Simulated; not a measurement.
Base system: SnTe in the rock salt structure (space group Fm-3m, No. 225; a = 6.409 Å). Axes: x, y, z lie along the cube axes.

Level of theory: DFT with PBE, PAW potentials and a 420 eV plane-wave cutoff, no spin-orbit coupling.

For the base:

* **Pressure**: 0.00 GPa

Perturbation: the cell is stretched by 1.00 % along z with no lateral relaxation; the atoms relax in the strained cell.

**Question.** Estimate the effect on the pressure.

**Answer.** The pressure (mean of the normal stresses, compression positive) goes from zero to -0.38 GPa.

Stability against distortions was not tested.
